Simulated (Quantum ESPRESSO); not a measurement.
A zone-centre phonon calculation of Pb (P6_3/mmc, 2 atoms in the cell) with Quantum ESPRESSO.

Method of the run: LDA (PZ), GBRV 1.5 ultrasoft (LDA) pseudopotentials (plane waves; Quantum ESPRESSO 7.5).

```
CELL_PARAMETERS angstrom
      3.45423     0.00000     0.00000
     -1.72712     2.99145     0.00000
      0.00000     0.00000     5.96740
ATOMIC_POSITIONS crystal
  Pb 0.33333 0.66667 0.25000
  Pb 0.66667 0.33333 0.75000
```

Reference input (self-consistent single point, DFT, LDA (PZ), plane waves, GBRV 1.5 ultrasoft (LDA) pseudopotentials): ecutwfc = 40 Ry; ecutrho = 200 Ry; occupations = smearing; smearing = gaussian; degauss = 0.0073499 Ry; potentials = {Pb: pb_lda_v1.uspp.F.UPF}; K_POINTS = automatic 8 8 4 0 0 0; conv_thr = 1e-10 Ry. This run's input differs from it in these lines:

```diff
@@ -12,4 +12,4 @@
  ntyp = 1
- ecutwfc = 40
- ecutrho = 200
+ ecutwfc = 28
+ ecutrho = 140
  occupations = 'smearing'
```

Step 2 (ph.x):

```fortran
phonons at the zone centre
&INPUTPH
 outdir = './tmp/'
 tr2_ph = 1.0d-14
 fildyn = 'dyn.G'
/
0.0 0.0 0.0
```

Step 3 (dynmat.x):

```fortran
&INPUT
 fildyn = 'dyn.G'
 asr = 'crystal'
/
```

Output, abridged:

Output of step 1:

```
     Self-consistent Calculation

     iteration #  1     ecut=    28.00 Ry     beta= 0.70

     Threshold (ethr) on eigenvalues was too large:
     Diagonalizing with lowered threshold

     negative rho (up, down):  2.904E-02 0.000E+00

     total energy              =    -328.04844637 Ry
     estimated scf accuracy    <       0.00542864 Ry

     iteration #  2     ecut=    28.00 Ry     beta= 0.70

     negative rho (up, down):  2.938E-02 0.000E+00

     total energy              =    -328.04975410 Ry
     estimated scf accuracy    <       0.00038524 Ry

     iteration #  3     ecut=    28.00 Ry     beta= 0.70

     negative rho (up, down):  2.955E-02 0.000E+00

     total energy              =    -328.04986570 Ry
     estimated scf accuracy    <       0.00001058 Ry

   [... 4 blocks of this kind left out ...]

     iteration #  8     ecut=    28.00 Ry     beta= 0.70

     negative rho (up, down):  2.968E-02 0.000E+00

     total energy              =    -328.04990433 Ry
     estimated scf accuracy    <          3.9E-10 Ry

     iteration #  9     ecut=    28.00 Ry     beta= 0.70

     negative rho (up, down):  2.968E-02 0.000E+00
     End of self-consistent calculation

     the Fermi energy is    10.7625 ev

!    total energy              =    -328.04990433 Ry
     estimated scf accuracy    <          3.7E-11 Ry
     smearing contrib. (-TS)   =      -0.00101378 Ry
     internal energy E=F+TS    =    -328.04889055 Ry

     convergence has been achieved in   9 iterations

     negative rho (up, down):  2.968E-02 0.000E+00

     Forces acting on atoms (cartesian axes, Ry/au):

     atom    1 type  1   force =     0.00000000    0.00000000    0.00000000
     atom    2 type  1   force =     0.00000000    0.00000000    0.00000000

     Total force =     0.000000     Total SCF correction =     0.000000

     negative rho (up, down):  2.968E-02 0.000E+00
          total   stress  (Ry/bohr**3)                   (kbar)     P=      -29.22
  -0.00016395  -0.00000000  -0.00000000          -24.12       -0.00       -0.00
  -0.00000000  -0.00016395  -0.00000000           -0.00      -24.12       -0.00
  -0.00000000  -0.00000000  -0.00026799           -0.00       -0.00      -39.42

   JOB DONE.
```

Output of step 2:

```
     Reading xml data from directory:

     ./tmp/pwscf.save/

     G-vector sticks info
     --------------------
     sticks:   dense  smooth     PW     G-vecs:    dense   smooth      PW
     Sum         421     313    109                11695     8209    1485

     negative rho (up, down):  2.968E-02 0.000E+00
     Reading collected, re-writing distributed wavefunctions in ./tmp/

     Number and degeneracy of irreps per q-point
       N         xq(1)         xq(2)         xq(3)   N irreps
       1   0.000000000   0.000000000   0.000000000       4
        1   2   1   2

     Calculation of q =    0.0000000   0.0000000   0.0000000

     phonons at the zone centre

     bravais-lattice index     =            0
     lattice parameter (alat)  =       6.5276  a.u.
   [... lines left out ...]
                                                       1.000   1.000

     Mode symmetry, D_6h(6/mmm) point group:

     Atomic displacements:
     There are    4 irreducible representations

     Representation     1      1 modes -  To be done

     Representation     2      2 modes -  To be done

     Representation     3      1 modes -  To be done

     Representation     4      2 modes -  To be done

     Alpha used in Ewald sum =   1.3000

     negative rho (up, down):  2.968E-02 0.000E+00
     Representation #   1 mode #   1

     Self-consistent Calculation

      iter #   1   av.it.:   7.3
      thresh= 1.000E-02 alpha_mix =  0.700 |ddv_scf|^2 =  7.375E-04

      iter #   2   av.it.:  10.0
      thresh= 2.716E-03 alpha_mix =  0.700 |ddv_scf|^2 =  2.137E-03

   [... 4 blocks of this kind left out ...]

      iter #   7   av.it.:  10.3
      thresh= 5.579E-08 alpha_mix =  0.700 |ddv_scf|^2 =  2.475E-16
     End of self-consistent calculation

     Convergence has been achieved

     Representation #   2 modes #   2   3

   [... 2 blocks of this kind left out ...]

     Self-consistent Calculation

      iter #   1   av.it.:   5.0
      thresh= 1.000E-02 alpha_mix =  0.700 |ddv_scf|^2 =  4.793E-06

      iter #   2   av.it.:  11.5
      thresh= 2.189E-04 alpha_mix =  0.700 |ddv_scf|^2 =  7.681E-07

   [... 3 blocks of this kind left out ...]

      iter #   6   av.it.:  11.5
      thresh= 1.873E-08 alpha_mix =  0.700 |ddv_scf|^2 =  3.328E-16

     End of self-consistent calculation

     Convergence has been achieved

     Number of q in the star =    1
     List of q in the star:
          1   0.000000000   0.000000000   0.000000000

     Diagonalizing the dynamical matrix

     q = (    0.000000000   0.000000000   0.000000000 )

   [... lines left out ...]
     freq (    5) =      -0.131403 [THz] =      -4.383134 [cm-1]
     freq (    6) =      -0.131403 [THz] =      -4.383134 [cm-1]
 **************************************************************************

     Mode symmetry, D_6h(6/mmm) point group:

     freq (   1-   1) =        -48.0  [cm-1]   --> B_1g
     freq (   2-   3) =         -6.4  [cm-1]   --> E_2g            R
     freq (   4-   4) =         -4.8  [cm-1]   --> A_2u            I
     freq (   5-   6) =         -4.4  [cm-1]   --> E_1u            I
   JOB DONE.
```

Output of step 3:

```
     diagonalizing the dynamical matrix ...

 q =      0.00000000     0.00000000     0.00000000
 **************************************************************************
     freq (    1) =      -1.438472 [THz] =     -47.982256 [cm-1]
 (  0.000000   0.000000     0.000000   0.000000    -0.707107   0.000000   )
 (  0.000000   0.000000    -0.000000   0.000000     0.707107   0.000000   )
     freq (    2) =      -0.191212 [THz] =      -6.378147 [cm-1]
 (  0.707107   0.000000    -0.000000   0.000000     0.000000   0.000000   )
 ( -0.707107   0.000000     0.000000   0.000000     0.000000   0.000000   )
     freq (    3) =      -0.191212 [THz] =      -6.378147 [cm-1]
 ( -0.000000   0.000000    -0.707107   0.000000     0.000000   0.000000   )
 (  0.000000   0.000000     0.707107   0.000000     0.000000   0.000000   )
     freq (    4) =       0.000000 [THz] =       0.000000 [cm-1]
 (  0.703468   0.000000     0.070981   0.000000     0.009724   0.000000   )
 (  0.703468   0.000000     0.070981   0.000000     0.009724   0.000000   )
     freq (    5) =       0.000000 [THz] =       0.000000 [cm-1]
 ( -0.071639   0.000000     0.695792   0.000000     0.103643   0.000000   )
 ( -0.071639   0.000000
     Polarizability (A^3 units)
     multiply by 1.000000 for Clausius-Mossotti correction
         0.000000    0.000000    0.000000
         0.000000    0.000000    0.000000
         0.000000    0.000000    0.000000

     IR activities are in (D/A)^2/amu units

# mode   [cm-1]    [THz]      IR
    1    -47.98   -1.4385    0.0000
    2     -6.38   -0.1912    0.0000
    3     -6.38   -0.1912    0.0000
    4      0.00    0.0000    0.0000
    5      0.00    0.0000    0.0000
    6      0.00    0.0000    0.0000

   JOB DONE.
```

The run converged in 9 iterations. 

Summary of the result:
- Free energy E − TS: -4463.3463 eV
- Fermi level (on the code's own zero): 10.76 eV
- Pressure: -2.92 GPa
- Zone-centre frequencies (cm⁻¹; negative means imaginary; acoustic sum rule imposed): -48, -6, -6, 0, 0, 0

The imaginary modes don't establish that hcp Pb is unstable. They come from a single 8 × 8 × 4 k-mesh with narrow smearing, which can be too coarse for the phonons of a metal, and from a cell that is stretched at this level (negative pressure). At ambient conditions Pb is fcc, not hcp.

The starting cell comes from a database of computed structures (which also holds hypothetical and non-ambient phases and stackings), without a prior relaxation at this level. Its lattice was rescaled by up to half a per cent.
